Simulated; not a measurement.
# Quick settings and what they miss: MoSeS (P3m1, 6 atoms in the cell)

Self-consistent single point. The cell holds one MoS₂ layer and one MoSe₂ layer with vacuum above them, not a bulk crystal, so its pressures depend on the amount of vacuum.

```
MoSeS
1.0
    3.19164     0.00000     0.00000
   -1.59582     2.76404     0.00000
    0.00000     0.00000    21.78498
Mo Se S
2 2 2
Direct
  0.33333   0.66667   0.15159
  0.66667   0.33333   0.45028
  0.33333   0.66667   0.52594
  0.33333   0.66667   0.37457
  0.66667   0.33333   0.08254
  0.66667   0.33333   0.22068
```

Computed with PBEsol, harder PAW files (source: dft) made with PBE (plane waves).

Base settings: basis.ecutwfc = 580 eV; kpoints.mp_grid.grid = 8 8 1; hamiltonian.xc = pbesol; hamiltonian.pseudopotentials = {kind: paw, source: dft}; scf.occupations.method = gaussian; scf.occupations.width = 0.02 eV.

Tight run (finer mesh or higher cutoff; not a proven limit): basis.ecutwfc: 580 eV → 810 eV; kpoints.mp_grid.grid: 8 8 1 → 11 11 2; scf.convergence.dr2_threshold: default (1e-07 eV) → 1e-09 eV. It gave top of the valence band (on the code's own zero) 4.74 eV; gap on the k-point mesh 0.98 eV; pressure 2.64 GPa; largest force (vector length) 0.805 eV/Å.

Quick runs, as changes from the base:
- A: the base itself
- B: basis.ecutwfc: 580 eV → 350 eV; kpoints.mp_grid.grid: 8 8 1 → 1 1 1; hamiltonian.xc: pbesol → lda; scf.occupations.method: gaussian → methfessel_paxton; scf.occupations.width: 0.02 eV → 0.272 eV [LDA (PW92)]
- C: basis.ecutwfc: 580 eV → 290 eV; kpoints.mp_grid.grid: 8 8 1 → 4 4 4; scf.occupations.method: gaussian → cold; scf.occupations.width: 0.02 eV → 0.5 eV; width narrowed by the program to 0.2020 eV
- D: basis.ecutwfc: 580 eV → 350 eV; kpoints.mp_grid.grid: 8 8 1 → 3 3 3; hamiltonian.xc: pbesol → lda; scf.occupations.method: gaussian → methfessel_paxton; scf.occupations.width: 0.02 eV → 0.136 eV [LDA (PW92)]

Dashes: energy of B, D, another energy zero; gap of B, left out as unsure on this mesh or at this smearing.

Gaps are read on each run's own mesh. The 8 × 8, 11 × 11 and 4 × 4 meshes all miss the point K, where the conduction band edge of such layers usually lies, so even the tight run's gap is likely too wide. The 3 × 3 mesh of D can hold K, so its smaller gap is not due to the functional alone.

† marks runs with another functional, U, potentials or spin treatment: their distance from the tight run is not a convergence error alone.

The count of work is k-points × plane waves × bands × iterations; it is no time. 

Pressures in the table are the program's without its Pulay estimate, at a fixed set of plane waves; the tight run's value above holds the estimate.

The starting cell comes from a database of computed structures (which also holds hypothetical and non-ambient phases and stackings), without a prior relaxation at this level. Its lattice was rescaled by a random factor within 2.5 % of one.

```csv
run,energy less tight (meV/atom),pressure less tight (GPa),largest miss in a force vector (eV/Å),gap on the mesh less tight (eV),count of work / tight
A,0.4,0.00,0.000,0.091,0.16
B†,–,-9.71,4.495,–,0.0082
C,2401.1,-59.90,0.198,0.581,0.14
D†,–,-18.02,0.559,-0.266,0.049
```

Among the runs at the tight run's level, the energy misses run from 0.4 to 2401.1 meV/atom.

Left out of this page: 1 run of the series outside the window shown, repeating another row's setting, or not comparable; 2 runs of the series with a known weakness of the program.

Keys are those of the program.
